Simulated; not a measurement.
Structure of amorphous Pb24Si24O72 (periodic cell): The frame is taken from the quench, at a set temperature of 300 K (mean kinetic temperature of the stretch 312 K), run with the CHGNet potential and a short-range wall. O atoms were pushed apart under 1.9 Å during the dynamics, to hinder bonds among them. The volume is set by the preparation, not predicted. It is a model cell: composition and starting density were chosen by hand, and all elements were melted together. The stretch lasted under a few ps.

```xyz
120
Lattice="12.5525 0.0000 0.0000 0.0000 12.5525 0.0000 0.0000 0.0000 12.5525" Properties=species:S:1:pos:R:3 pbc="T T T"
Pb     8.2597     7.0613     9.2675
Pb     1.4649     8.3990     1.2589
Pb     6.6558     0.6211     8.4561
Pb     0.2253    11.2949    10.7867
Pb     4.2155     1.8696    12.3769
Pb     7.9330    12.0992     2.4281
Pb     9.0932     7.8309     3.5677
Pb    12.1619     4.9630     9.4402
Pb     9.0869     3.5327     9.1334
Pb     2.5336     5.1049    12.2909
Pb     5.1836    12.3299     5.3868
Pb     9.4190     0.7642     5.4603
Pb     2.9892     4.1604     6.8725
Pb     4.7941     8.8114     3.7331
Pb    12.0010     4.4153     2.5822
Pb    12.4498     2.5886     5.9483
Pb     7.0735     4.2454     1.3609
Pb    11.5270    10.6120     3.9467
Pb    10.7296     9.0753     7.7103
Pb    10.2739     9.6689     0.6702
Pb     2.2322    10.2325     6.4898
Pb     8.4968    10.3258    10.5768
Pb     8.3070     1.1901    11.9260
Pb    10.1283     5.6068    12.2654
Si     1.5173     1.4546     3.0444
Si     5.3468     8.3469     6.9537
Si    12.0139     8.1242    10.7018
Si     3.8755     3.6840     2.8087
Si     5.9535     5.2292     7.6751
Si     4.8212    11.8091    10.7463
Si     2.9821     1.1532     7.7182
Si     0.7521     1.7455     9.5060
Si     7.8123     9.9011     6.3843
Si    10.3616     5.6968     6.6634
Si     4.6998    10.9346     1.2035
Si     2.1811     6.2650     3.5081
Si     7.3881     7.7366     0.4210
Si     0.7726     6.9835     6.2453
Si     4.2994     9.1014     9.6330
Si     9.1770     4.0618     4.2692
Si    11.6983     0.2832     1.2928
Si     4.7912     3.1516     9.5146
Si    12.0253     2.7047    11.8987
Si     6.1777     3.2386     5.1086
Si     1.7882     7.2280     9.1367
Si     4.5524     8.1015    12.4724
Si     2.3521    11.2431     3.1846
Si    10.8548     0.2233     8.1275
O      8.1661     8.4930     1.6279
O     10.4755     8.7838    10.3525
O     10.6511     4.3147     7.5435
O     11.9081     6.8519    11.6018
O      3.2669    10.5489     4.3340
O     10.5908    12.4331     2.4942
O      7.5162     8.5179    11.5319
O      3.9572     2.2606     8.4172
O      5.4233     9.1258     8.4355
O      3.9370    10.6257    10.1599
O      0.3403     8.0148     9.2387
O      1.8426     0.7121     8.8492
O      1.8412     5.9422    10.0949
O      5.1976    11.8090    12.4138
O      5.2312     6.6760     7.3917
O      9.3123     4.3409     2.6784
O     10.7860     8.9341     2.7212
O      9.3331     0.8333     7.9603
O     11.8373     1.1064     9.0694
O      5.5839     4.1855     6.3946
O      2.8686     8.4083     9.0305
O     10.1315     2.7576     4.6603
O      3.9938     8.6817     6.1905
O     10.8138    11.2847     8.7464
O      4.5941     4.1502     1.4126
O      3.0034     7.6276     3.1235
O      2.0123     0.0990     3.8857
O      8.5495    11.5812     0.2613
O      4.9706     8.4238    10.9314
O      6.4586     1.7128     5.6062
O      3.2077    11.5084     1.7757
O      3.8987     3.4035    10.8511
O     11.1305     1.5830     0.3535
O      1.1077     6.0336     2.3273
O      0.9536    10.3985     2.9826
O      7.0942    11.3758     6.1907
O     11.3748     0.3620     6.5444
O      0.4811     2.3623     3.8682
O      5.7366    11.0349     2.4431
O      0.6159     0.8391     1.7594
O      2.8064     2.4816     2.7103
O      9.6535     5.3281     5.2068
O      1.0606     3.2578     8.9212
O      4.8796     4.7099     8.8325
O      3.2161     7.2259     0.0067
O      6.2347     2.4858     9.6932
O      9.6511     6.9584     7.3425
O      4.2151     9.4395     0.7898
O      0.3106     9.2738    11.5777
O      3.8634    12.3611     7.3453
O      9.4128     5.4060    10.1886
O      7.1341     1.7818     1.0487
O      7.5014     5.3062     8.0668
O     11.0473     3.3686    10.8770
O      3.2056     4.9928     3.5202
O     11.9514     6.1862     6.3283
O     11.8365    11.5606     0.2702
O      0.6179     8.5468     6.0241
O      8.8445     9.6514     5.0652
O      1.7613     6.5885     7.5432
O      4.0516     0.6631    10.5800
O      7.5820     3.9569     4.5317
O      6.2759    11.6883    10.0409
O      0.0564     3.9064     0.3886
O      1.5455     6.2160     5.0138
O      6.6876     8.5581     6.1230
O      4.9471     3.2958     3.9824
O      0.7449     1.7676    11.1376
O      2.3389     2.0134     6.4788
O      8.4214     9.5893     7.8609
O      7.9966     6.2026     0.4033
O      5.7521     7.3797     0.7324
```

The numbers are results of PBE-D3(BJ), scalar-relativistic without spin-orbit coupling (plane waves to 420 eV, PAW), not measurements. Sampling: the zone centre alone; Fermi-Dirac width 0.02 eV; no spin polarisation.

**Question.** What static pressure (without the ions' kinetic part) does the frame have on this sampling and cutoff?

**Answer.** -0.21 GPa

**Question.** Give the DFT forces beside those of the CHGNet potential, and the mean absolute difference of the components.

**Answer.** 
| atom | Fx | Fy | Fz | Fx CHGNet | Fy CHGNet | Fz CHGNet |
|---|---|---|---|---|---|---|
| Pb1 | -0.29 | 0.78 | -0.04 | -0.30 | 0.47 | -0.04 |
| Pb2 | -0.27 | -0.11 | 0.31 | -0.21 | -0.01 | 0.20 |
| Pb3 | 0.54 | -0.05 | -1.30 | 0.25 | 0.10 | -0.66 |
| Pb4 | 0.12 | 0.56 | -0.38 | -0.06 | 0.44 | -0.19 |
| Pb5 | -0.11 | -0.36 | 1.13 | 0.17 | -0.34 | 0.56 |
| Pb6 | -0.33 | 0.21 | -0.87 | -0.17 | 0.26 | -0.95 |
| Pb7 | -0.46 | -0.35 | 1.08 | -0.25 | -0.07 | 0.67 |
| Pb8 | 0.24 | 0.12 | -0.30 | 0.35 | 0.03 | -0.10 |
| Pb9 | -0.59 | -0.65 | -0.63 | -0.53 | -0.19 | -0.26 |
| Pb10 | -0.21 | -0.53 | -0.59 | -0.17 | -0.39 | -0.51 |
| Pb11 | 0.17 | 0.20 | -0.51 | 0.18 | 0.11 | -0.19 |
| Pb12 | -0.93 | -0.37 | 0.33 | -0.56 | -0.16 | 0.44 |
| Pb13 | 0.02 | 0.53 | 0.33 | 0.11 | 0.46 | 0.22 |
| Pb14 | 0.05 | -0.04 | 0.60 | 0.03 | -0.01 | 0.51 |
| Pb15 | -0.28 | -0.60 | -0.45 | 0.00 | -0.41 | -0.23 |
| Pb16 | -0.63 | -0.29 | 1.17 | -0.35 | -0.10 | 0.73 |
| Pb17 | 0.05 | -0.34 | 0.81 | 0.06 | -0.40 | 0.35 |
| Pb18 | -0.35 | 0.32 | 0.87 | -0.29 | 0.30 | 0.60 |
| Pb19 | -0.21 | 0.69 | -0.05 | -0.17 | 0.62 | 0.02 |
| Pb20 | -0.26 | 0.24 | -0.43 | -0.21 | 0.03 | -0.47 |
| Pb21 | 0.17 | -0.67 | -0.07 | 0.19 | -0.55 | -0.13 |
| Pb22 | -0.50 | 0.26 | -0.44 | -0.22 | 0.27 | -0.26 |
| Pb23 | 0.38 | -0.63 | 0.13 | 0.06 | -0.35 | 0.29 |
| Pb24 | 0.26 | -0.68 | 0.34 | -0.03 | -0.65 | 0.50 |
| Si25 | -0.31 | -0.16 | -0.21 | -0.20 | -0.37 | -0.42 |
| Si26 | -0.71 | -2.54 | 2.37 | -0.80 | -2.55 | 2.14 |
| Si27 | -1.03 | 3.00 | -0.61 | -0.91 | 2.88 | -0.89 |
| Si28 | 1.14 | 1.60 | 0.18 | 0.98 | 1.47 | 0.35 |
| Si29 | -0.60 | 0.50 | -0.35 | -0.77 | 0.57 | -0.20 |
| Si30 | 1.08 | 1.60 | 0.92 | 0.75 | 1.42 | 0.99 |
| Si31 | 0.07 | -1.24 | 0.28 | 0.22 | -1.12 | 0.27 |
| Si32 | -0.01 | 1.25 | -1.72 | 0.00 | 0.96 | -1.18 |
| Si33 | 0.17 | -0.79 | -1.59 | 0.10 | -0.81 | -1.56 |
| Si34 | 1.06 | -0.65 | -0.31 | 1.13 | -0.38 | -0.43 |
| Si35 | -0.28 | 2.03 | 0.32 | -0.51 | 1.56 | 0.29 |
| Si36 | 1.15 | 0.14 | 0.14 | 0.96 | -0.06 | 0.31 |
| Si37 | 0.01 | -0.67 | -0.74 | -0.11 | -0.61 | -0.62 |
| Si38 | 1.32 | 0.17 | -0.12 | 1.23 | -0.16 | -0.04 |
| Si39 | -0.50 | 0.40 | -0.66 | -0.61 | 0.42 | -0.69 |
| Si40 | 1.14 | -0.71 | -0.54 | 0.70 | -0.51 | -0.42 |
| Si41 | -1.59 | 0.44 | -0.19 | -1.25 | 0.36 | -0.17 |
| Si42 | -0.39 | 0.90 | 0.50 | -0.54 | 1.02 | 0.40 |
| Si43 | 1.38 | -1.61 | 3.70 | 1.43 | -1.48 | 3.34 |
| Si44 | 0.12 | -0.07 | 0.08 | -0.02 | 0.19 | 0.02 |
| Si45 | -0.44 | -1.73 | -1.53 | -0.40 | -1.46 | -1.34 |
| Si46 | 0.13 | -0.79 | 0.08 | 0.20 | -0.38 | -0.08 |
| Si47 | -0.35 | -1.02 | -0.82 | -0.29 | -0.99 | -0.86 |
| Si48 | -1.16 | -0.44 | -0.74 | -0.98 | -0.60 | -0.62 |
| O49 | -0.44 | 0.91 | -0.06 | -0.13 | 0.78 | 0.20 |
| O50 | 1.68 | -0.95 | -0.67 | 1.45 | -0.71 | -0.28 |
| O51 | -0.68 | 0.48 | -0.28 | -0.48 | 0.33 | -0.24 |
| O52 | 0.26 | -1.40 | 0.74 | 0.27 | -1.45 | 0.64 |
| O53 | 0.48 | -0.80 | -0.03 | 0.36 | -0.68 | 0.11 |
| O54 | 1.48 | -0.08 | -0.69 | 1.09 | 0.16 | -0.55 |
| O55 | 0.42 | -0.21 | 1.12 | 0.38 | -0.14 | 0.95 |
| O56 | 0.36 | 1.04 | -0.64 | 0.18 | 0.74 | -0.61 |
| O57 | -0.71 | -0.15 | -0.03 | -0.56 | -0.11 | -0.06 |
| O58 | -1.54 | -1.95 | -0.65 | -1.37 | -1.76 | -0.66 |
| O59 | -1.07 | -0.10 | 0.93 | -0.88 | -0.07 | 0.92 |
| O60 | 0.02 | -0.12 | -0.32 | -0.14 | -0.17 | -0.18 |
| O61 | 0.64 | 0.72 | 0.23 | 0.46 | 0.56 | 0.27 |
| O62 | -0.86 | -1.43 | 0.70 | -0.60 | -1.10 | 0.59 |
| O63 | 0.61 | 1.23 | -0.83 | 0.53 | 1.27 | -0.86 |
| O64 | 0.23 | 0.46 | -0.09 | 0.23 | 0.33 | -0.27 |
| O65 | 0.62 | 0.36 | -0.14 | 0.36 | 0.04 | -0.09 |
| O66 | -0.43 | 0.41 | 0.06 | -0.45 | 0.37 | -0.04 |
| O67 | 0.63 | 1.07 | 0.65 | 0.60 | 0.82 | 0.56 |
| O68 | 0.48 | -0.09 | -0.50 | 0.49 | -0.18 | -0.55 |
| O69 | 2.40 | 1.47 | 1.15 | 2.31 | 1.26 | 1.17 |
| O70 | -0.42 | 0.55 | 0.43 | -0.33 | 0.25 | 0.32 |
| O71 | -0.45 | 0.64 | -0.87 | -0.55 | 0.58 | -0.86 |
| O72 | 0.69 | -0.20 | 0.52 | 0.48 | -0.31 | 0.30 |
| O73 | -0.78 | -0.65 | 0.55 | -0.55 | -0.46 | 0.43 |
| O74 | -0.64 | 0.02 | 0.01 | -0.48 | 0.13 | -0.06 |
| O75 | -0.40 | 2.57 | -0.21 | -0.27 | 2.35 | -0.06 |
| O76 | -0.04 | 0.24 | 0.27 | -0.08 | 0.29 | 0.28 |
| O77 | -0.49 | -0.66 | 0.02 | -0.56 | -0.65 | -0.01 |
| O78 | 0.02 | 0.98 | -0.21 | -0.01 | 0.70 | -0.08 |
| O79 | 0.07 | -0.15 | 0.09 | 0.15 | -0.03 | 0.15 |
| O80 | 0.24 | 0.58 | 0.04 | 0.04 | 0.46 | 0.20 |
| O81 | 0.54 | 0.56 | -0.75 | 0.59 | 0.50 | -0.69 |
| O82 | -0.65 | 0.50 | -0.66 | -0.62 | 0.35 | -0.60 |
| O83 | 1.26 | 0.03 | -0.84 | 0.83 | -0.07 | -0.63 |
| O84 | -0.07 | -0.72 | 0.36 | 0.16 | -0.58 | 0.18 |
| O85 | 1.16 | 0.24 | -0.39 | 0.66 | 0.08 | -0.47 |
| O86 | -0.01 | 0.33 | -0.45 | -0.15 | 0.39 | -0.06 |
| O87 | -0.07 | -0.36 | -0.60 | 0.09 | -0.23 | -0.37 |
| O88 | 1.53 | 0.41 | 0.79 | 1.24 | 0.38 | 0.78 |
| O89 | -1.23 | -1.76 | -0.72 | -1.04 | -1.57 | -0.63 |
| O90 | 0.57 | 0.44 | 0.52 | 0.34 | 0.41 | 0.33 |
| O91 | -0.51 | -0.79 | -0.02 | -0.40 | -0.69 | -0.31 |
| O92 | 0.17 | -1.22 | 0.09 | 0.19 | -1.23 | 0.15 |
| O93 | -0.57 | 0.30 | -0.05 | -0.69 | 0.04 | 0.04 |
| O94 | 0.68 | 0.38 | 0.61 | 1.00 | -0.01 | 0.29 |
| O95 | 0.05 | -0.09 | 0.32 | -0.08 | -0.04 | 0.22 |
| O96 | -0.16 | 0.15 | -0.14 | -0.01 | 0.09 | -0.15 |
| O97 | -0.13 | -0.98 | -0.05 | 0.02 | -0.57 | -0.08 |
| O98 | -0.28 | 0.76 | -0.17 | -0.23 | 0.65 | -0.33 |
| O99 | 0.27 | 0.60 | 0.51 | 0.21 | 0.29 | 0.16 |
| O100 | 0.19 | -0.14 | -0.07 | 0.16 | -0.22 | 0.12 |
| O101 | -0.58 | -1.19 | -0.34 | -0.12 | -0.84 | -0.16 |
| O102 | -0.91 | 0.41 | -1.30 | -1.03 | 0.41 | -1.34 |
| O103 | -0.37 | -0.10 | 0.31 | -0.31 | -0.05 | 0.12 |
| O104 | -1.71 | -0.80 | 0.18 | -1.72 | -0.74 | 0.23 |
| O105 | 0.13 | 0.11 | 0.34 | 0.15 | 0.11 | 0.29 |
| O106 | 0.01 | 0.95 | 0.01 | -0.11 | 1.11 | 0.07 |
| O107 | -0.22 | 0.31 | 0.88 | -0.24 | 0.23 | 0.81 |
| O108 | -0.54 | 0.24 | 0.61 | -0.42 | 0.34 | 0.55 |
| O109 | 0.29 | -0.82 | -0.27 | 0.19 | -0.45 | -0.10 |
| O110 | -2.53 | -0.87 | 0.69 | -2.09 | -0.79 | 0.66 |
| O111 | 0.63 | -0.06 | 0.42 | 0.74 | 0.04 | 0.08 |
| O112 | -0.09 | -1.32 | -0.82 | -0.24 | -1.12 | -0.80 |
| O113 | 0.26 | -0.23 | -0.32 | 0.26 | -0.09 | -0.23 |
| O114 | 0.89 | 1.31 | -0.42 | 1.19 | 1.30 | -0.53 |
| O115 | 1.55 | -0.60 | 0.78 | 1.43 | -0.63 | 0.69 |
| O116 | -1.09 | 0.88 | 1.40 | -1.08 | 0.70 | 1.22 |
| O117 | -0.12 | -0.66 | -0.26 | -0.23 | -0.35 | -0.23 |
| O118 | 0.37 | 0.41 | -0.21 | 0.42 | 0.30 | -0.21 |
| O119 | -0.10 | 0.34 | -0.60 | -0.11 | -0.02 | -0.44 |
| O120 | 0.97 | 0.42 | -0.09 | 0.93 | 0.20 | 0.04 |
(forces in eV/Å)
Mean absolute difference 0.145 eV/Å against an r.m.s. DFT component of 0.78 eV/Å.
